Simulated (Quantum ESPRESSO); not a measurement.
Output of a Quantum ESPRESSO run (abridged):

```
     file Ba.pz-spn-rrkjus_psl.1.0.0.UPF: wavefunction(s)  5S 6S renormalized
     Message from routine setup:
     using ibrav=0 with symmetry is DISCOURAGED, use correct ibrav instead
     G-vector sticks info
     --------------------
     sticks:   dense  smooth     PW     G-vecs:    dense   smooth      PW
     Sum        1417     955    295                35845    19603    3215

     bravais-lattice index     =            0
     lattice parameter (alat)  =       8.7912  a.u.
     unit-cell volume          =     480.4335 (a.u.)^3
     number of atoms/cell      =            2
     number of atomic types    =            2
     number of electrons       =        16.00
     number of Kohn-Sham states=           10
     kinetic-energy cutoff     =      45.0000  Ry
     charge density cutoff     =     270.0000  Ry
     scf convergence threshold =      1.0E-09
     mixing beta               =       0.7000
     number of iterations used =            8  plain     mixing
     Exchange-correlation= LDA
                           (   1   1   0   0   0   0   0)

     crystal axes: (cart. coord. in units of alat)
               a(1) = (   0.000000   0.707107   0.707107 )
               a(2) = (   0.707107   0.000000   0.707107 )
               a(3) = (   0.707107   0.707107   0.000000 )

     reciprocal axes: (cart. coord. in units 2 pi/alat)
               b(1) = ( -0.707107  0.707107  0.707107 )
               b(2) = (  0.707107 -0.707107  0.707107 )
               b(3) = (  0.707107  0.707107 -0.707107 )

     ./Ba.pz-spn-rrkjus_psl.1.0.0.UPF
     Pseudo is Ultrasoft + core correction, Zval = 10.0
     Using radial grid of 1251 points,  7 beta functions with:
     Q(r) pseudized with 0 coefficients

     ./S.pz-n-rrkjus_psl.1.0.0.UPF
     Pseudo is Ultrasoft + core correction, Zval =  6.0
     Using radial grid of 1151 points,  6 beta functions with:
     Q(r) pseudized with 0 coefficients

     atomic species   valence    mass     pseudopotential
     Ba               10.00   137.32700     Ba( 1.00)
     S                 6.00    32.06000     S ( 1.00)

     48 Sym. Ops., with inversion, found

   Cartesian axes

     site n.     atom                  positions (alat units)
         1        Ba     tau(   1) = (   0.0000000   0.0000000   0.0000000  )
         2        S      tau(   2) = (   0.7071068   0.7071068   0.7071068  )

     number of k points=    35
                       cart. coord. in units 2pi/alat
        k(    1) = (   0.0000000   0.0000000   0.0000000), wk =   0.0027435
        k(    2) = (   0.0785674   0.0785674  -0.0785674), wk =   0.0219479
        k(    3) = (   0.1571348   0.1571348  -0.1571348), wk =   0.0219479
   [... 32 lines left out ...]

     Dense  grid:    35845 G-vectors     FFT dimensions: (  45,  45,  45)

     Smooth grid:    19603 G-vectors     FFT dimensions: (  40,  40,  40)

     Initial potential from superposition of free atoms

     starting charge      15.9855, renormalised to      16.0000

     Self-consistent Calculation

     iteration #  1     ecut=    45.00 Ry     beta= 0.70
     Davidson diagonalization with overlap
     ethr =  1.00E-02,  avg # of iterations =  6.2

     Threshold (ethr) on eigenvalues was too large:
     Diagonalizing with lowered threshold

     Davidson diagonalization with overlap
     ethr =  9.73E-04,  avg # of iterations =  2.1

     total energy              =     -84.12634172 Ry
     estimated scf accuracy    <       0.14581734 Ry

     iteration #  2     ecut=    45.00 Ry     beta= 0.70
     Davidson diagonalization with overlap
     ethr =  9.11E-04,  avg # of iterations =  4.5

     total energy              =     -84.16038411 Ry
     estimated scf accuracy    <       0.13156300 Ry

     iteration #  3     ecut=    45.00 Ry     beta= 0.70
     Davidson diagonalization with overlap
     ethr =  8.22E-04,  avg # of iterations =  2.0

     total energy              =     -84.18688098 Ry
     estimated scf accuracy    <       0.00081841 Ry

   [... 6 blocks of this kind left out ...]

     iteration # 10     ecut=    45.00 Ry     beta= 0.70
     Davidson diagonalization with overlap
     ethr =  1.12E-10,  avg # of iterations =  1.9

     total energy              =     -84.18756776 Ry
     estimated scf accuracy    <          1.8E-09 Ry

     iteration # 11     ecut=    45.00 Ry     beta= 0.70
     Davidson diagonalization with overlap
     ethr =  1.10E-11,  avg # of iterations =  3.5

     End of self-consistent calculation

          k = 0.0000 0.0000 0.0000 (  2445 PWs)   bands (ev):

   -21.5686  -6.5622  -6.5622  -6.5622  -5.3845   4.7962   4.7962   4.7962
     7.7058   8.5067

          k = 0.0786 0.0786-0.0786 (  2469 PWs)   bands (ev):

   -21.5653  -6.7073  -6.5659  -6.5659  -5.2293   4.4683   4.6532   4.6532
     8.1261   8.5490

   [... 33 blocks of this kind left out ...]

     highest occupied, lowest unoccupied level (ev):     4.7962    6.9009

!    total energy              =     -84.18756776 Ry
     estimated scf accuracy    <          1.8E-10 Ry

     The total energy is the sum of the following terms:
     one-electron contribution =      -8.12926849 Ry
     hartree contribution      =       9.93839131 Ry
     xc contribution           =     -25.32515772 Ry
     ewald contribution        =     -60.67153286 Ry

     convergence has been achieved in  11 iterations

     Forces acting on atoms (cartesian axes, Ry/au):

     atom    1 type  1   force =     0.00000000    0.00000000   -0.00000000
     atom    2 type  2   force =     0.00000000    0.00000000    0.00000000

     Total force =     0.000000     Total SCF correction =     0.000000

          total   stress  (Ry/bohr**3)                   (kbar)     P=      -51.02
  -0.00034682   0.00000000  -0.00000000          -51.02        0.00       -0.00
   0.00000000  -0.00034682  -0.00000000            0.00      -51.02       -0.00
  -0.00000000  -0.00000000  -0.00034682           -0.00       -0.00      -51.02

   JOB DONE.
```

Question: What input produced this log?

Answer: Other spellings and defaults could give the same log, and not every line can be read from it. The input that was run (DFT, LDA (PZ), plane waves, PSlibrary ultrasoft (LDA) pseudopotentials):

```fortran
&control
 calculation = 'scf',
 prefix = 'run',
 outdir = './tmp',
 pseudo_dir = './',
 tprnfor = .true.,
 tstress = .true.,
/
&system
 ibrav = 0,
 nat = 2,
 ntyp = 2,
 ecutwfc = 45,
 ecutrho = 270,
 occupations = 'fixed',
 nbnd = 10,
/
&electrons
 conv_thr = 1.0d-9,
 mixing_beta = 0.7,
/
ATOMIC_SPECIES
Ba   137.3270  Ba.pz-spn-rrkjus_psl.1.0.0.UPF
S     32.0600  S.pz-n-rrkjus_psl.1.0.0.UPF
ATOMIC_POSITIONS crystal
Ba    0.000000000    0.000000000    0.000000000
S     0.500000000    0.500000000    0.500000000
K_POINTS automatic
9 9 9  0 0 0
CELL_PARAMETERS bohr
   0.000000000     6.216335345     6.216335345
   6.216335345     0.000000000     6.216335345
   6.216335345     6.216335345     0.000000000
```

The starting cell comes from a database of computed structures (which also holds hypothetical and non-ambient phases and stackings), without a prior relaxation at this level. Its lattice was rescaled by a random factor within 2.5 % of one. With a pressure of about -5 GPa the cell is away from its equilibrium volume at this level.
